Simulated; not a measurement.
Structure of liquid or glassy (it is in mid-quench) Hf32O64 (periodic cell): The frame is taken from the quench, at a set temperature of 2392 K (mean kinetic temperature of the ramp that ends there 2562 K), run with the CHGNet potential and a short-range wall. O atoms were pushed apart under 1.9 Å during the dynamics, to hinder bonds among them. The volume is set by the preparation, not predicted. It is a model cell: composition and starting density were chosen by hand, and all elements were melted together. The stretch lasted under a few ps.

```xyz
96
Lattice="10.9577 0.0000 0.0000 0.0000 10.9577 0.0000 0.0000 0.0000 10.9577" Properties=species:S:1:pos:R:3 pbc="T T T"
Hf     4.6710     4.7652     4.2117
Hf     4.8917     5.6783     0.5553
Hf     6.8611     4.1337     9.3669
Hf     7.7097     2.0951     3.0786
Hf     1.5253     7.9617     7.9797
Hf    10.7347     1.8320     2.2535
Hf     2.1500     7.4438     5.0276
Hf     4.2290     5.4911     7.3711
Hf    10.3232     8.0971     2.4395
Hf     9.4902    10.6961     4.8620
Hf     4.6980     2.2140     0.7340
Hf     2.7831     2.6503     7.3825
Hf     9.3604     2.3494    10.0839
Hf     2.1115     4.2677     2.1145
Hf     6.4377     7.8316     9.7763
Hf     4.8237     0.0618     8.5671
Hf     1.7884     1.6663    10.4447
Hf     8.9709     6.5528     6.6650
Hf     1.3557    10.7719     7.3823
Hf     6.3996     8.1741     6.0784
Hf     2.1504    10.5635     4.0156
Hf     5.8190    10.7185     3.0937
Hf     1.5301     6.8161     0.3913
Hf     6.2187     2.1659     6.2331
Hf     8.5598     0.5029     7.9296
Hf     0.7499     4.6065     8.5780
Hf    10.4592     3.8054     5.5070
Hf     8.0075    10.5828     1.0536
Hf     7.7058     5.1659     3.9520
Hf     8.7287     6.0226     0.8125
Hf     3.1573     9.2597     0.4682
Hf     9.6756     8.8468     9.1491
O      8.1525    10.9130     3.1442
O      4.0348    10.8377     2.4962
O      1.3295     0.5783     2.4972
O      8.0682     1.7893     6.3743
O      4.2696     1.4777     7.1893
O      8.5307     6.8080     2.6968
O      1.9442     0.6061     5.6036
O      7.1426     3.3528     4.6496
O      9.9329     9.8867     1.8147
O      2.8879     5.3842     3.7854
O      4.4537     6.4669     5.8220
O      0.5251     3.3547    10.0518
O      0.1333     9.4971     4.0569
O      2.8854     5.6968     1.0801
O      1.7505     1.2625     8.5134
O      2.1315     6.3961     6.8752
O      7.3394     6.2565     5.5929
O      5.4980     7.6446     8.0268
O     10.0256     4.8345     7.2862
O      4.1013     3.6119     5.7906
O     10.3372     1.6431     8.3618
O      4.9067     5.6597     9.3375
O      4.8901     9.7460    10.1600
O      0.5142     7.0324     3.7954
O      7.6670     2.2832     8.8470
O      8.2970     4.2693    10.5090
O      5.7009     9.4961     4.8650
O      0.5812     9.5056     8.9087
O      8.4882     8.8457     5.4887
O      7.9492     3.9773     2.1500
O      4.1167     1.4362     9.9319
O     10.4996     7.8537     7.4404
O      6.5819     9.4773     1.4827
O      2.4526    10.8698     0.2677
O     10.8456     1.0853    10.8926
O      9.5797     1.6175     4.1740
O      8.1120     6.9617     8.4953
O      9.5443     5.3165     4.8446
O     10.4440     6.7294     0.7850
O      1.6967     9.1144     6.1034
O      5.9858     4.2037     7.2211
O      0.2821     3.5752     1.1153
O      6.9219     5.8232    10.5715
O      5.5722     5.7264     2.6890
O      5.8054     1.0914     4.4959
O      0.4396     3.2250     3.7420
O      4.1455     3.3617     2.7062
O      8.3403     8.0750    10.8579
O      1.2762     8.5448     1.4436
O      8.5330    10.7610     9.8567
O      3.1253     8.6438     4.2911
O     10.3043    10.9099     6.5036
O      6.4482     0.2291     7.4433
O      3.2105     9.9818     7.8218
O      2.8775     4.0047     8.5476
O      1.1981     3.5541     6.3742
O      2.2828     7.9132    10.0084
O      2.8045     3.3111     0.5922
O      7.9303     9.5892     7.9431
O      6.4428     1.3273     1.4361
O      5.5846     3.5430    10.8938
O      8.6564     1.4453     1.2714
O      0.5405     6.5899     9.4321
O      5.0586     7.6123     0.2090
```

Method: PBE, scalar-relativistic without spin-orbit coupling (plane waves to 420 eV, PAW). Sampling: the zone centre alone; Fermi-Dirac width 0.1 eV; no spin polarisation.

**Question.** What static pressure (without the ions' kinetic part) does the frame have on this sampling and cutoff?

**Answer.** 1.62 GPa

**Question.** Which atoms bear the largest forces, and how large is the r.m.s. force component?

**Answer.** O83 (8.20 eV/Å along [0.47, 0.65, -0.59]), Hf12 (7.93 eV/Å along [-0.01, -0.44, -0.90]), O58 (7.55 eV/Å along [0.93, -0.35, 0.13]), Hf7 (7.26 eV/Å along [-0.59, -0.80, -0.06]), Hf14 (6.68 eV/Å along [-0.23, -0.61, 0.76]), Hf23 (6.38 eV/Å along [-0.89, 0.37, -0.25]), O94 (6.33 eV/Å along [0.65, 0.76, 0.01]), Hf10 (5.96 eV/Å along [-0.04, -0.87, -0.49]). The r.m.s. component is 2.07 eV/Å.
